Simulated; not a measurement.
**A computed series for Os: response to strain**

Start from Os in the hcp (Mg type) structure (space group P6_3/mmc, No. 194; relaxed with 0.1 eV smearing).

```yaml
crystal:
  lattice:
    - [2.73847, 0.00000, 0.00000]
    - [-1.36924, 2.37159, 0.00000]
    - [0.00000, 0.00000, 4.31933]
  atoms:
    - { symbol: Os, position: [0.33333, 0.66667, 0.75000] }
    - { symbol: Os, position: [0.66667, 0.33333, 0.25000] }
```

Cartesian axes are those of the cell as printed.

Strains are applied to the cell and any free atomic positions relax; under biaxial strain the out-of-plane vector relaxes too; under stress the whole cell relaxes.

Level of theory: r2SCAN, PAW, 500 eV (no spin-orbit coupling), earlier PAW set.

Notes on the quantities. energy relative to the base: free energy F.

```tsv
variant	energy relative to the base	space group	shortest interatomic distance
base	0 meV/atom	P6_3/mmc (No. 194)	2.677 Å
biaxial strain −0.43 %, plane normal [001], relaxed out of plane	–	P6_3/mmc (No. 194)	2.677 Å
biaxial strain +0.43 %, plane normal [001], relaxed out of plane	–	P6_3/mmc (No. 194)	2.677 Å
isotropic strain −1.52 %	+41 meV/atom	P6_3/mmc (No. 194)	2.636 Å
uniaxial strain ε_yy = +0.66 %	+1.5 meV/atom	Cmcm (No. 63)	2.679 Å
tensor shear ε_xz = −3.95 %	+73 meV/atom	C2/c (No. 15)	2.596 Å
uniaxial stress, 1 GPa compression along x	+0.1 meV/atom	Cmcm (No. 63)	2.676 Å
uniaxial stress, 3 GPa compression along x	+0.6 meV/atom	Cmcm (No. 63)	2.676 Å
tensor shear ε_xy = −3.33 %	+53 meV/atom	P2_1/m (No. 11)	2.659 Å
uniaxial stress, 2 GPa compression along z	+0.2 meV/atom	P6_3/mmc (No. 194)	2.673 Å
```

Stability under load was not tested beyond the relaxation. The final runs are not spin-polarised.
